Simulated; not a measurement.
# Ni: response to strain

Start from Ni in the fcc (Cu type) structure (space group Fm-3m, No. 225; a = 3.5206 Å; ferromagnetic; relaxed with 0.1 eV smearing). Axes: x, y, z lie along the cube axes.

Strains are applied to the cell and any free atomic positions relax; under biaxial strain the out-of-plane vector relaxes too; under stress the whole cell relaxes.

Level of theory: PBE (plane waves to 420 eV, PAW, without spin-orbit coupling).

Candidates:
(a) tensor shear ε_xz = −0.16 %
(b) tensor shear ε_xy = −0.93 %
(c) biaxial strain +2.61 %, plane normal [001], relaxed out of plane
(d) uniaxial stress, 5 GPa tension along z
(e) biaxial strain +0.93 %, plane normal [111], relaxed out of plane

Notes on the quantities. energy relative to the base: free energy F.

Order them by energy relative to the base, lowest first.

(a) tensor shear ε_xz = −0.16 % (0.0 meV/atom), (b) tensor shear ε_xy = −0.93 % (+1.5 meV/atom), (e) biaxial strain +0.93 %, plane normal [111], relaxed out of plane (+2.4 meV/atom), (d) uniaxial stress, 5 GPa tension along z (+5.0 meV/atom), (c) biaxial strain +2.61 %, plane normal [001], relaxed out of plane (+10 meV/atom)

Other magnetic orders, which the real material may have, were not ruled out. Beyond what the load breaks, stability against distortions was not tested.

The program is a code for electronic structure.
